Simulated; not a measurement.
Effect of uniaxial strain ε_xx = +2.38 % on MoSi2

Start from MoSi2 (space group I4/mmm, No. 139; a = 3.2169 Å, c = 7.8748 Å; relaxed with 0.1 eV smearing). Axes: x, y, z lie along a, b, c of the conventional cell.

The change: the cell is stretched by 2.38 % along x with no lateral relaxation; the atoms relax in the strained cell.

All numbers come from plane-wave PAW DFT at the PBE level (unnamed code 420 eV), no spin-orbit coupling, earlier PAW set. Γ-centred 25×25×25 mesh, Fermi–Dirac width 0.1 eV.

- Volume per atom: 13.90 Å³ (base 13.58 Å³)
- Space group: Immm (No. 71) (base I4/mmm (No. 139))
- Shortest interatomic distance: 2.593 Å (base 2.598 Å)
- Energy relative to the base (free energy F): +9.0 meV/atom
- Pressure (mean of the normal stresses, compression positive): -4.3 GPa (base 0.0 GPa)
- Band gap: zero (base zero)
- Stress (xx, yy, zz, yz, xz, xy; compression positive): (-8.7, -2.4, -1.9, 0.0, 0.0, 0.0) GPa

Cost of the whole job for the changed cell (relaxation, final SCF and bands): around 2.7 core-minutes (rough).

No phonon test of stability was made. All final runs are without spin polarisation.
